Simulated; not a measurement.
The starting structures come from a database of crystals and need not be the phases stable at ambient conditions.

By LDA and PBEsol, the system below comes out a metal.

Input:

```
CELL_PARAMETERS angstrom
      2.76067     0.00000     0.00000
      0.00000     4.79213     0.00000
      1.38034     0.00000     2.39081
ATOMIC_POSITIONS crystal
  Pt 0.66667 0.25000 0.66667
  Pt 0.33333 0.75000 0.33333
```

Space group of this cell: P6_3/mmc, hcp (Mg type). The cell is taken as given; by PBEsol its mean pressure is -10.8 GPa.

The current runs along the normal of the first two printed vectors, which is the (100) plane in the usual hexagonal axes (c along the sixfold axis, here the second printed vector). All runs by the program, plane waves and PAW, without spin-orbit coupling; the base is PBEsol.

```
run                                                      mean pressure (GPa)  G/A, both spins (10¹⁵ S/m²)
-------------------------------------------------------  -------------------  ---------------------------
base                                                                   -10.8                         1.81
all lengths scaled by 0.98                                               5.2                         1.87
all lengths scaled by 1.02                                             -21.9                   (withheld)
lda in place of pbesol                                                 -15.8                         1.80
lengths across the current scaled by 0.98, ions clamped                 -0.9                         1.83
lengths across the current scaled by 1.02, ions clamped                -18.4                   (withheld)
lengths along the current scaled by 0.97, ions clamped                  -2.7                         1.87
lengths along the current scaled by 1.03, ions clamped                 -16.9                         1.74
```

**Question.** Some entries are withheld; supply them.

**Answer.** 
- all lengths scaled by 1.02, G/A, both spins (10¹⁵ S/m²): 1.73
- lengths across the current scaled by 1.02, ions clamped, G/A, both spins (10¹⁵ S/m²): 1.77
